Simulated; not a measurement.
# Worked sum: formation energy of YTaN3 (R3c) from the elements

We look at the formation energy of YTaN3 (R3c) from the elements. Reaction: Y (hcp) + Ta (bcc) + 3/2 N2 (gas) → YTaN3 (R3c). The sign is products less reactants. The value is per atom of the solid.

YTaN3 (R3c), 10 atoms in the cell; this is a structure built by hand that this text hasn't matched to a measured one; metallic (partly filled levels) with PBE. Conventional cell: a = 5.633 Å, b = 5.633 Å, c = 14.196 Å, α = 90.00°, β = 90.00°, γ = 120.00°.

Method: PAW, neutral cells at 0 K with nuclei at rest, on structures from PBE. The program runs with its default PAW set. A dispersion term (D3(BJ), or D4 for r2SCAN) was computed beside these levels and is taken off wherever the name lacks it. Spin-orbit coupling is left out.

Total energies of the cells in eV, at zero smearing width. They compare only within one column; the weights balance every element.

| cell | atoms | weight | PBE |
|---|---|---|---|
| YTaN3 (R3c) | 10 | +1 | -29875.99261 |
| Y (hcp) | 2 | −1 | -7697.33881 |
| Ta (bcc) | 1 | −2 | -9932.25093 |
| N2 (gas) | 2 | −3 | -768.02626 |

PBE: (-29875.99261) − (-7697.33881) − 2 × (-9932.25093) − 3 × (-768.02626) = -10.073 eV; dividing by 10 atoms gives -1.01 eV/atom.

What follows from the PBE value: A formula unit of YTaN3 has 5 atoms, so it forms with -1.0073 × 5 = -5.037 eV, or -486.0 kJ/mol at 96.485 kJ/mol per eV.
